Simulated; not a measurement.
fcc Ag (0 0 1) on rock-salt MgO (0 0 1) (film strained to the substrate, faces as cut)

A periodic stack without vacuum, fcc Ag (0 0 1) on rock-salt MgO (0 0 1) (film strained to the substrate, faces as cut): substrate slab Mg8O8, film Ag6, surface cells [[1, 0], [1, 1]] and [[1, 0], [1, 1]], film strained by +2.5 and +2.5 %, faces MgO/MgO and Ag/Ag as cut (like faces can put a slab off its formula).

The start was prepared with a machine-learned potential, and the result is one local minimum, with the in-plane cell held and forces under 0.04 eV/Å; the film can end far from its bulk form.

The numbers are results of PBE (plane waves to 420 eV, PAW), not measurements. No spin–orbit coupling; the runs are not spin-polarised; PBE gaps are too small against experiment. Its k-point mesh 10×10×1, Fermi–Dirac width 0.05 eV.

interface area: 9.0 Å²
period: 30.03 Å
gaps between the outermost planes at the two interfaces: 2.61 and 2.62 Å
Ag–Mg contacts across the interfaces within 1.22 times the sum of covalent radii: 8, mean 3.37 Å
hole barrier (PBE): 2.19 eV
electron barrier (PBE): 2.27 eV

```xyz
22
Lattice="3.0076 -0.0003 0.0362 -0.0004 3.0072 0.0596 -0.3845 -0.6479 30.0163" Properties=species:S:1:pos:R:3 pbc="T T T"
Mg     0.1374     0.4526     3.3448
Mg     1.6678     1.9999     1.2483
Mg     0.0843     0.3661     7.5985
Mg     1.6144     1.9127     5.5186
Mg     0.0314     0.2798    11.8529
Mg     1.5614     1.8263     9.7733
Mg    -0.0215     0.1932    16.1206
Mg     1.5087     1.7401    14.0260
O      1.6409     1.9561     3.3917
O      0.1637     0.4959     1.2188
O      1.5878     1.8696     7.6484
O      0.1108     0.4094     5.4736
O      1.5349     1.7832    11.9018
O      0.0577     0.3230     9.7273
O      1.4827     1.6968    16.1554
O      0.0049     0.2367    13.9831
Ag    -0.0822     0.0876    20.6809
Ag     1.4453     1.6318    18.7824
Ag    -0.1314     0.0019    24.6580
Ag     1.3966     1.5481    22.7262
Ag    -0.1808    -0.0835    28.6015
Ag     1.3472     1.4615    26.7031
```
